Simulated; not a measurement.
Checking a run of the unnamed code on Te3Se (P6_3/mmc, 8 atoms in the cell). The aim is a self-consistent single point with DFT, PBEsol, plane waves, PAW files made with PBE.

Cell that was meant: a = 7.8601 Å, b = 7.8601 Å, c = 4.3022 Å, α = 90.00°, β = 90.00°, γ = 120.00°.

Part of the input:

Unnamed-code input:
```yaml
    kind: paw
scf:
  occupations:
    method: fixed
output:
  forces: true
  eigenvalues: true
```

The program printed (abridged):

```
   [... lines left out ...]
PAW frozen core: Se, regenerated for the run's functional, and the local potential with it
Initial density: superposition of atomic densities (chi_scale 0.1, normalization cell, long waves kept (reshape's long-wave potential 0.13 eV rms))
Initial wavefunctions: pseudopotential atomic-orbital guess
Eigensolver: davidson
Functional: x = pbesol(κ = 0.804, μ = 0.12345679012345678), c = pbesol(β = 0.046)
SCF iter   1: F=—  HF=-52258.276507 eV  |F-HF|=—  |Δ(HF+E_count)|=         —  Δρ=3.54e-2  dr2=1.13e1  ethr=3.10e-3  ⟨swp⟩=4.8  Hψ=2952  notcnv=0  defer=121
all-band conjugate gradients solve this SCF's bands
   [... lines left out ...]
WARN: the bands overlap at the fill by count (64 filled at each k-point of a channel) …
SCF 1 converged in 16 iterations: F = -52256.527280 eV  dr2 = 7.59e-10
Free energy (F): -52256.527280 eV
Internal energy: -52256.527280 eV  (E = F + TS)
E sigma→0 (E₀):  -52256.527280 eV
Fermi energy:    10.518668 eV
--- Forces (eV/Å), atoms counted from 1 ---
  atom   1  Te     0.00156825     0.00090543     0.00000000
  atom   2  Te    -0.00156825    -0.00090543     0.00000000
  atom   3  Te    -0.00000000     0.00181086     0.00000000
  atom   4  Te     0.00000000    -0.00181086     0.00000000
  atom   5  Te    -0.00156825     0.00090543     0.00000000
  atom   6  Te     0.00156825    -0.00090543     0.00000000
  atom   7  Se     0.00000000    -0.00000000     0.00000000
  atom   8  Se     0.00000000     0.00000000     0.00000000
--- Stress (GPa, compression-positive) ---
       -2.184102      -0.000000       0.000000
       -0.000000      -2.184102      -0.000000
        0.000000      -0.000000      -3.219129
  P = ⅓ Tr σ = -2.5291 GPa (-25.291 kbar)
  The stress holds the Pulay correction. Without it, at fixed plane waves, as pw.x and ABINIT print it: P = -2.5590 GPa
```

### Question
Is anything amiss in this input, and did it matter?

### Answer
The run is not sound. The fault is fixed (insulator-type) occupations in a metal. Fixed occupations assume a gap. Where bands overlap, the filling has to be decided k-point by k-point from a Fermi level. To fix it, use a smearing (or tetrahedra) with enough empty bands. The run converged in 16 iterations without an error; against the sound input the free energy rises by 19.0 meV/atom, the pressure goes from -2.90 to -2.53 GPa and the largest force goes from 0.049 to 0.002 eV/Å. The full log also holds (shortened here): “WARN: iter 1: σ=0 fill of 64 bands saw a band overlap (occupied 10.6251 eV > unoccupied 9.1021 eV) — on an unconverged iterate often a transient of an (band_overlap_at_count)”.

An input that runs soundly differs in these lines (not the only fix; some lines may just follow from the change or write a value another way):
```diff
-    method: fixed
+    method: cold
+    width: 0.1
```

With that input, the run converged in 10 iterations: free energy E − TS (on the zero of these files) -52256.6796 eV; Fermi level (on the code's own zero) 9.72 eV; pressure -2.90 GPa; largest force (vector length) 0.049 eV/Å (DFT, PBEsol, plane waves, PAW files made with PBE).

On the sound input: the starting cell comes from a database of computed structures (which also holds hypothetical and non-ambient phases and stackings), without a prior relaxation at this level. The unnamed code's pressure includes its estimate of the finite-basis (Pulay) stress. The run gives no clean gap (levels at the Fermi energy touch, overlap or are partly filled at this smearing), which alone does not show that the compound is a metal.
